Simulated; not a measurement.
What tensor shear ε_xy = +0.29 % does to RbBr

Base system: RbBr in the rock salt structure (space group Fm-3m, No. 225; a = 6.843 Å). Axes: x, y, z lie along the cube axes.

Modification: a pure shear with ε_xy = ε_yx = 0.0029; the atoms relax in the strained cell.

Level of theory: DFT with PBEsol, PAW potentials and a 420 eV plane-wave cutoff, spin-orbit coupling left out. Settings: 8×8×8 k-points, 0.05 eV Fermi–Dirac smearing.

The volume per atom is still 40.06 Å³ and the shortest interatomic distance remains 3.422 Å. The energy hardly moves and the pressure (mean of the normal stresses, compression positive) stays 0.01 GPa. The band gap is still 4.22 eV and the gap character stays direct at Γ. The electron mass stays 0.36 mₑ (at Γ) and the valence-band top at Γ (three highest levels, from the VBM) goes from 0.00, 0.00, 0.00 eV to 0.00, 0.00, -0.01 eV. The valley order (the lowest conduction-band minima on the path, energy above the VBM, named in the base's zone) goes from Γ 4.22 eV; X along ⟨100⟩ 5.50 eV to Γ 4.22 eV; X along [001] 5.49 eV; X along [100] 5.49 eV and the stress (xx, yy, zz, yz, xz, xy; compression positive) comes out as (0.01, 0.01, 0.01, 0.00, 0.00, -0.02) GPa.

Final structure:

```
CELL_PARAMETERS angstrom
      0.00992     3.42164     3.42164
      3.42164     0.00992     3.42164
      3.43156     3.43156     0.00000
ATOMIC_POSITIONS crystal
  Rb 0.00000 0.00000 0.00000
  Br 0.50000 0.50000 0.50000
```

Masses are band curvatures over ±0.01 Å⁻¹ around the edge. No phonon test of stability was made. Labels are those of the standard path for the cell's own space group.
